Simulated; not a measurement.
An input for (PbSe)6/(PbTe)6 rock salt (001) superlattice on PbSe:

Input:
```yaml
crystal:
  lattice:
    - [4.397338961, 0.0, 0.0]
    - [0.0, 4.397338961, 0.0]
    - [0.0, 0.0, 39.07374122]
  atoms:
    - { symbol: Pb, position: [0.0, 0.0, 0.0] }
    - { symbol: Se, position: [0.5, 0.5, 0.0] }
    - { symbol: Pb, position: [0.5, 0.5, 0.0795236] }
    - { symbol: Se, position: [0.0, 0.0, 0.0795236] }
    - { symbol: Pb, position: [0.0, 0.0, 0.1590473] }
    - { symbol: Se, position: [0.5, 0.5, 0.1590473] }
    - { symbol: Pb, position: [0.5, 0.5, 0.2385709] }
    - { symbol: Se, position: [0.0, 0.0, 0.2385709] }
    - { symbol: Pb, position: [0.0, 0.0, 0.3180945] }
    - { symbol: Se, position: [0.5, 0.5, 0.3180945] }
    - { symbol: Pb, position: [0.5, 0.5, 0.3976181] }
    - { symbol: Se, position: [0.0, 0.0, 0.3976181] }
    - { symbol: Pb, position: [0.0, 0.0, 0.4809515] }
    - { symbol: Te, position: [0.5, 0.5, 0.4809515] }
    - { symbol: Pb, position: [0.5, 0.5, 0.5680945] }
    - { symbol: Te, position: [0.0, 0.0, 0.5680945] }
    - { symbol: Pb, position: [0.0, 0.0, 0.6552375] }
    - { symbol: Te, position: [0.5, 0.5, 0.6552375] }
    - { symbol: Pb, position: [0.5, 0.5, 0.7423806] }
    - { symbol: Te, position: [0.0, 0.0, 0.7423806] }
    - { symbol: Pb, position: [0.0, 0.0, 0.8295236] }
    - { symbol: Te, position: [0.5, 0.5, 0.8295236] }
    - { symbol: Pb, position: [0.5, 0.5, 0.9166667] }
    - { symbol: Te, position: [0.0, 0.0, 0.9166667] }
basis:
  ecutwfc: 420
  ecutrho_ratio: 4
  xc_grid: 2
kpoints:
  mp_grid: { grid: [7, 7, 1] }
hamiltonian:
  xc: pbe
  dispersion: none
  pseudopotentials: { kind: paw }
scf:
  n_extra_bands: 24
  occupations: { method: fermi_dirac, width: 0.01 }
output:
  forces: true
  stress: true
  eigenstates:
    kpoints:
      - [0, 0, 0]
      - [0, 0, 0.5]
      - [0.5, 0.5, 0]
      - [0.5, 0, 0]
      - [0, 0.5, 0]
    e_range: [-4.0, 6.0]
    localisation: true
relax:
  f_tol: 0.02
  max_steps: 60
  cell: { fix: [a, b, angles], stress_tol: 0.08 }
```

Level of theory: PBE (plane waves to 420 eV, PAW). Scalar-relativistic, without spin–orbit coupling. Its k-point mesh 7×7×1, Fermi–Dirac width 0.01 eV.

Question: Write the closing report of this run, without the band table and long remarks, to eight decimals at most.

Answer: 
```
SCF converged after 6 iterations
Free energy (F): -217581.815514 eV
Harris-Foulkes:  -217581.815514 eV  (|F-HF|=4.95e-10)
Internal energy: -217581.815514 eV  (E = F + TS)
E sigma→0 (E₀):  -217581.815514 eV
Fermi energy:    9.277346 eV
--- Per-component energies (eV) ---
  E_band       = -4429.313552
  E_kinetic    = 5250.145942
  E_local      = -36488.054545  (includes V_loc(G=0)·N_el)
  E_nonlocal   = -1235.941308
  E_hartree    = 17902.384550
  E_xc         = -4029.302359
  E_vxc        = -2813.222343  (∫ρ·V_xc dr)
  E_paw        = -164288.053621  (= ΣΔE_a)
  E_vpaw       = -4947.006098  (= ΣTr[D̂ρ^β])
  E_aug_tail   = -0.003920  (compensation charges beyond the density's cutoff)
  E_ewald      = -34692.990253
  E_smearing   = 0.000000  (= −TS)
  E_closure    = 0.000000  (closes the sum)
  Σ components = -217581.815514   (vs F -217581.815514, Δ=0.00e0)
--- Forces (eV/Å), atoms counted from 1 ---
  atom   1  Pb     0.00000000     0.00000000     0.00019669
  atom   2  Se     0.00000000     0.00000000    -0.00117065
  atom   3  Pb     0.00000000    0.00000000    -0.00063372
  atom   4  Se     0.00000000     0.00000000    -0.00046480
  atom   5  Pb     0.00000000     0.00000000     0.00197822
  atom   6  Se     0.00000000     0.00000000     0.00225504
  atom   7  Pb     0.00000000     0.00000000    -0.00197822
  atom   8  Se     0.00000000     0.00000000    -0.00225504
  atom   9  Pb     0.00000000    0.00000000     0.00063372
  atom  10  Se     0.00000000     0.00000000     0.00046480
  atom  11  Pb     0.00000000     0.00000000    -0.00019669
  atom  12  Se     0.00000000     0.00000000     0.00117065
  atom  13  Pb     0.00000000     0.00000000    -0.00048171
  atom  14  Te     0.00000000     0.00000000    -0.00191595
  atom  15  Pb     0.00000000     0.00000000    -0.00146582
  atom  16  Te     0.00000000     0.00000000     0.00324504
  atom  17  Pb     0.00000000     0.00000000     0.00094530
  atom  18  Te     0.00000000     0.00000000    -0.00247372
  atom  19  Pb     0.00000000     0.00000000    -0.00094530
  atom  20  Te     0.00000000     0.00000000     0.00247372
  atom  21  Pb     0.00000000     0.00000000     0.00146582
  atom  22  Te     0.00000000     0.00000000    -0.00324504
  atom  23  Pb     0.00000000     0.00000000     0.00048171
  atom  24  Te     0.00000000     0.00000000     0.00191595
  max |Σ_I F_I| component: 2.17e-19 eV/Å
--- Stress (GPa, compression-positive) ---
        4.132040       0.000000       0.000000
        0.000000       4.132040       0.000000
        0.000000       0.000000      -0.000747
  P = ⅓ Tr σ = 2.7544 GPa (27.544 kbar)
--- Relaxed structure (6 steps of the walk, 6 accepted, 1 SCFs on fresh bases) ---
  F+E_penalty+E_count = -217581.81551394 eV   max|allowed force component| = 3.245e-3 eV/Å   (the final SCF, on the basis selected at the relaxed cell)
  cell:  # Å, volume = 744.9974 Å³
    - [4.39733896, 0.0, 0.0]
    - [0.0, 4.39733896, 0.0]
    - [0.0, 0.0, 38.52785640]
  atoms:
    - { symbol: Pb, position: [0.0, 0.0, -0.00297513] }
    - { symbol: Se, position: [0.5, 0.5, -0.00291917] }
    - { symbol: Pb, position: [0.5, 0.5, 0.07795740] }
    - { symbol: Se, position: [0.0, 0.0, 0.07783772] }
    - { symbol: Pb, position: [0.0, 0.0, 0.15834446] }
    - { symbol: Se, position: [0.5, 0.5, 0.15838604] }
    - { symbol: Pb, position: [0.5, 0.5, 0.23927367] }
    - { symbol: Se, position: [0.0, 0.0, 0.23923209] }
    - { symbol: Pb, position: [0.0, 0.0, 0.31966074] }
    - { symbol: Se, position: [0.5, 0.5, 0.31978041] }
    - { symbol: Pb, position: [0.5, 0.5, 0.40059326] }
    - { symbol: Se, position: [0.0, 0.0, 0.40053730] }
    - { symbol: Pb, position: [0.0, 0.0, 0.48041967] }
    - { symbol: Te, position: [0.5, 0.5, 0.48616262] }
    - { symbol: Pb, position: [0.5, 0.5, 0.57339937] }
    - { symbol: Te, position: [0.0, 0.0, 0.56741379] }
    - { symbol: Pb, position: [0.0, 0.0, 0.65198088] }
    - { symbol: Te, position: [0.5, 0.5, 0.65828685] }
    - { symbol: Pb, position: [0.5, 0.5, 0.74563726] }
    - { symbol: Te, position: [0.0, 0.0, 0.73933129] }
    - { symbol: Pb, position: [0.0, 0.0, 0.82421877] }
    - { symbol: Te, position: [0.5, 0.5, 0.83020435] }
    - { symbol: Pb, position: [0.5, 0.5, 0.91719846] }
    - { symbol: Te, position: [0.0, 0.0, 0.91145551] }
```

Cost: about 19 core-minutes (a rough figure).
